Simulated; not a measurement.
**A computed series for ZnSnP2: response to strain**

Consider ZnSnP₂ in the chalcopyrite structure (space group I-42d, No. 122; a = 5.6503 Å, c = 11.3254 Å). Axes: x, y, z lie along a, b, c of the conventional cell.

Strains are applied to the cell and any free atomic positions relax; under biaxial strain the out-of-plane vector relaxes too.

All numbers come from r2SCAN, PAW, 500 eV (scalar-relativistic without spin-orbit coupling).

Notes on the quantities. pressure: mean of the normal stresses, compression positive; energy relative to the base: free energy F.

```csv
change,pressure,shortest interatomic distance,energy relative to the base,band gap
base,0.01 GPa,2.380 Å,0 meV/atom,1.25 eV
"biaxial strain −1.29 %, plane normal [001], relaxed out of plane",1.04 GPa,2.367 Å,+2.8 meV/atom,1.26 eV
"biaxial strain +2.28 %, plane normal [001], relaxed out of plane",-1.61 GPa,2.404 Å,+7.9 meV/atom,1.01 eV
isotropic strain −4.99 %,15.95 GPa,2.244 Å,+139 meV/atom,1.23 eV
isotropic strain −0.73 %,1.71 GPa,2.360 Å,+2.6 meV/atom,1.37 eV
isotropic strain +0.49 %,-1.04 GPa,2.393 Å,+1.1 meV/atom,1.18 eV
isotropic strain +0.78 %,-1.62 GPa,2.401 Å,+2.7 meV/atom,1.13 eV
uniaxial strain ε_zz = +0.62 %,-0.45 GPa,2.385 Å,+0.3 meV/atom,1.21 eV
```

Whether these cells are dynamically stable was not tested.
